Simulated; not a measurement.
Enthalpy of formation of ZrSi (model structure, started from the FeSi type, P2₁3, No. 198, 8 atoms in the cell) at several levels of theory

No measured value is used here.

```csv
level (code),value (eV/atom)
PBE,(withheld)
PBEsol,-0.560
PBE-D3(BJ),-0.563
```

**Question.** Complete the blanks.

**Answer.** 
- PBE, value (eV/atom): -0.495

Each level is taken at its own relaxed cell. The program's density-functional and Hartree–Fock values are scalar-relativistic unless marked +SOC, with PAW data made under PBE.

A model structure was made by putting elements into a prototype or built by hand; it is no filed structure, need not be a known phase, and can be a saddle point held by its symmetry.
